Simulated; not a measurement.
```
KNbO3
1.0
    4.02644     0.00000     0.00000
    0.00000     4.02644     0.00000
    0.00000     0.00000     4.02644
K Nb O
1 1 3
Cartesian
  0.00000   0.00000   0.00000
  2.01322   2.01322   2.01322
  0.00000   2.01322   2.01322
  2.01322   2.01322   0.00000
  2.01322   0.00000   2.01322
```

The cell was generated from a structure type, relaxed within its symmetry, and need not be the phase found at ambient conditions.

Is this relaxed cell dynamically stable according to harmonic phonons (finite displacements on a 3×3×3 mesh, PBE functional, plane-wave PAW, k mesh 6×6×6)? If not, where is the strongest instability?

No. The softest mode is 243i cm⁻¹ at q = (0.000, 0.000, 0.000) in fractions of the reciprocal vectors of this cell, and 19 of the 27 wave vectors of the mesh carry a mode beyond 15i cm⁻¹.
